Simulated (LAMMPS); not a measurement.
LAMMPS 22 Jul 2025, classical MD, ACE (Cu-PBE-core-rep.ace): Cu, 500 atoms.

| Quantity | Result |
|---|---|
| task | MD, nve |
| potential | ACE, Cu-PBE-core-rep.ace |
| copies of the repeat unit | 5×5×5 |
| shape (slab and sphere leave vacuum in the box) | bulk |
| steps | 400 |
| timestep | 1 fs |
| thermo | 50 |
| newton | on (default) |
| atom_modify sort (bins of 2 Å where set) | 1000 (default) |
| comm_style | brick (default) |
| box | 18.1 × 18.1 × 18.1 Å |
| start | generated fcc lattice, warmed in an untimed run |

All runs start from one configuration, warmed at this fixed volume for 300 steps under a thermostat at 100 K. The run at a skin of 2 Å has a mean temperature of 104 K and a mean pressure of 2.6 GPa.

Single runs; times are not shown.

With neigh_modify every 1 delay 0 check yes, skins of 0.1, 0.3, 0.5, 1, 1.5, 2, 3 Å were run. Further schedules:
- skin 0.3 Å, every 10 delay 0 check yes
- skin 2 Å, every 100 delay 0 check no
- skin 0.3 Å, every 1 delay 10 check yes
- skin 2 Å, every 1 delay 10 check yes
- skin 0.3 Å, every 100 delay 0 check no
- skin 2 Å, every 10 delay 0 check yes
- skin 1 Å, every 20 delay 0 check no

A schedule rebuilds too seldom if it shows a dangerous build, rebuilds less often than the check at every step does at that skin, or fails.

Task: Name the settings that rebuild less often than the motion of the atoms asks.

Result: With the check at every step the rebuilds are 34 at 0.1 Å, 11 at 0.3 Å, 5 at 0.5 Å, 0 at 1 Å, 0 at 1.5 Å, 0 at 2 Å, 0 at 3 Å. Too seldom: skin 0.3 Å, every 100 delay 0 check no (4 rebuilds against 11) and, by a single rebuild, skin 0.3 Å, every 10 delay 0 check yes (10 against 11, with no dangerous build).

| setting | rebuilds | dangerous builds | list entries an atom | change of the total energy (meV/atom) |
|---|---|---|---|---|
| skin 0.1 Å, every 1 delay 0 check yes | 34 | — | 140 | under 0.001 |
| skin 0.3 Å, every 1 delay 0 check yes | 11 | — | 165 | under 0.001 |
| skin 0.5 Å, every 1 delay 0 check yes | 5 | — | 176 | under 0.001 |
| skin 1 Å, every 1 delay 0 check yes | 0 | — | 202 | under 0.001 |
| skin 1.5 Å, every 1 delay 0 check yes | 0 | — | 242 | under 0.001 |
| skin 2 Å, every 1 delay 0 check yes | 0 | — | 320 | under 0.001 |
| skin 3 Å, every 1 delay 0 check yes | 0 | — | 380 | under 0.001 |
| skin 0.3 Å, every 10 delay 0 check yes | 10 | 0 | 165 | under 0.001 |
| skin 2 Å, every 100 delay 0 check no | 4 | not counted | 320 | under 0.001 |
| skin 0.3 Å, every 1 delay 10 check yes | 11 | 0 | 165 | under 0.001 |
| skin 2 Å, every 1 delay 10 check yes | 0 | 0 | 320 | under 0.001 |
| skin 0.3 Å, every 100 delay 0 check no | 4 | not counted | 165 | under 0.001 |
| skin 2 Å, every 10 delay 0 check yes | 0 | 0 | 320 | under 0.001 |
| skin 1 Å, every 20 delay 0 check no | 20 | not counted | 202 | under 0.001 |

Where the energy changes as in the checked runs, the late rebuilds cost nothing that shows in this run. List entries are as LAMMPS prints them (Ave neighs/atom).
